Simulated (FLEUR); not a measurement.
The end of a FLEUR log for LaCuSeO (P4/nmm, 8 atoms in the cell) (DFT, PBEsol, all-electron FLAPW (FLEUR), scalar-relativistic valence):

```
      Welcome to FLEUR        (www.flapw.de)
      MaX-Release 8.1          (www.max-centre.eu)

 ========== k-point set info ==========
 Selected k-point list: default-1
 k-point list type: mesh
 5 x 5 x 3
 Number of k points: 12

 ------------Calculation Setup---------------------------
           1           2           3           4           6          12
 Number of basis functions:         1156
 Instability in determination of fermi-level,
 doubled temperature broading to continue
 Instability in determination of fermi-level,
 doubled temperature broading to continue
 Instability in determination of fermi-level,
 doubled temperature broading to continue
 Instability in determination of fermi-level,
 doubled temperature broading to continue
 Instability in determination of fermi-level,
 doubled temperature broading to continue
 Instability in determination of fermi-level,
 doubled temperature broading to continue
 Instability in determination of fermi-level,
 doubled temperature broading to continue
 Instability in determination of fermi-level,
 doubled temperature broading to continue
 Instability in determination of fermi-level,
 doubled temperature broading to continue
 Instability in determination of fermi-level,
 doubled temperature broading to continue
 Instability in determination of fermi-level,
 doubled temperature broading to continue
 Instability in determination of fermi-level,
 doubled temperature broading to continue
 Instability in determination of fermi-level,
 doubled temperature broading to continue
 Instability in determination of fermi-level,
 doubled temperature broading to continue
 Instability in determination of fermi-level,
 doubled temperature broading to continue
 Instability in determination of fermi-level,
 doubled temperature broading to continue
 Instability in determination of fermi-level,
 doubled temperature broading to continue
 Instability in determination of fermi-level,
 doubled temperature broading to continue
 Instability in determination of fermi-level,
 doubled temperature broading to continue
 Instability in determination of fermi-level,
 doubled temperature broading to continue
 Instability in determination of fermi-level,
 doubled temperature broading to continue
**************FLEUR-Error*****************
Error message: Determination of fermi-level did not converge
Error occurred in subroutine: ef_newton
Hint: change temp. broad., set gauss = T, or use finer k mesh
Error from PE:0/1
 Last known location:
```

Main settings of its input:

| setting | value |
|---|---|
| Kmax | 4 1/bohr |
| GmaxXC | 14 1/bohr |
| xcFunctional | PBEs |
| jspins | 1 |
| l_soc | F |
| mode | hist |
| fermiSmearingEnergy | 0.0001 Htr |
| mesh (inpgen div1-3) | 5 5 3 |
| inpgen gamma flag | false |
| Gmax | 14 1/bohr |
| numbands | 0 |
| maxIterBroyd | 25 |

Problem. What can be behind this stop?

Solution. The search for the Fermi level failed, not the mixing of the density: the code doubled the broadening again and again and still didn't converge on a level. A possible cause is the very narrow starting smearing (0.0001 Htr): where few or no states lie near the Fermi level, a Newton search has almost no slope to follow. Wrong eigenvalues from the basis or starting density are another, and the log alone doesn't tell which it was. The code's hint is to change the broadening, set gauss = T or use a finer k mesh. More SCF iterations or gentler mixing don't act on this step.

The starting cell comes from a database of computed structures (which also holds hypothetical and non-ambient phases and stackings), without a prior relaxation at this level. Values depend on the basis (sphere radii, cutoffs, local orbitals), which need not be converged.
